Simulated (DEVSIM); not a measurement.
Structure: TiN/HfO2/SiO2/n-Si capacitor, at 300 K.

| layer (left to right) | material | thickness (nm) | Nd (cm⁻³) |
|---|---|---|---|
| 1 | HfO2 | 11.0 | - |
| 2 | SiO2 | 1.50 | - |
| 3 | Si | 14000 | 1.8e15 |

Metal gate on the left, work function 4.7 eV. Fixed charge at the semiconductor interface 5.8e10 cm⁻² (in units of +e); no interface traps.

The device is made up for the run: typed textbook-type constants, with dimensions and the other settings drawn at random. Values at 300 K; Nc and Nv go as T^1.5, mobilities as T to minus their exponent, the gap by Varshni's rule with the affinity fixed.

| parameter | HfO2 | SiO2 | Si |
|---|---|---|---|
| gap (eV) | 5.7 | 9 | 1.124 |
| affinity (eV) | 2.5 | 0.9 | 4.05 |
| permittivity | 22 | 3.9 | 11.7 |
| Nc (cm⁻³) | - | - | 2.86e19 |
| Nv (cm⁻³) | - | - | 3.1e19 |
| Varshni α (eV/K) | - | - | 0.000473 |
| Varshni β (K) | - | - | 636 |

Simulated with DEVSIM: 1D Poisson equation in equilibrium, Boltzmann statistics, complete ionisation; no quantum confinement or tunnelling. Metal contacts follow the ideal Schottky-Mott rule: no Fermi-level pinning, no interface dipoles.

The temperature was swept, all else fixed.

```
temperature (K)  minimum of the low-frequency capacitance (μF/cm²)  flat-band voltage (V)  threshold voltage (band bending 2φF) (V)
---------------  -------------------------------------------------  ---------------------  ----------------------------------------
250                                                         0.0157                   0.44                                     -0.31
300                                                         0.0180                   0.39                                     -0.25
350                                                         0.0201                   0.34                                     -0.19
400                                                         0.0248                   0.29                                     -0.12
450                                                         0.0333                   0.24                                     -0.05
500                                                         0.0513                   0.19                                      0.02
```

From the first row to the last the minimum of the low-frequency capacitance goes from 0.0157 to 0.0513. From the first row to the last the flat-band voltage goes from 0.44 to 0.19.
